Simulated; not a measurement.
For TiCu (P4/nmm, No. 129), LDA (plane waves, PAW) gives:

| Property | Value |
|---|---|
| equilibrium lattice constant a | 3.042 Å |
| lattice parameter c | 5.768 Å |

Task: What does HSE06 (plane waves, PAW) give for the same quantities?

Result: 
- lattice constant a: 3.107 Å (grows by 2.1 %)
- lattice parameter c: 5.905 Å (rises by 2.4 %)

Changes are worked out from the printed values.

Unless a cell is named, each level is at its own relaxed cell (LDA 13.35, HSE06 14.25 Å³/atom).

Caveats: hybrids on metals are sensitive to the k mesh and can open a false gap (HSE06). The program's density-functional and Hartree–Fock values are scalar-relativistic unless marked +SOC, with PAW data made under PBE.
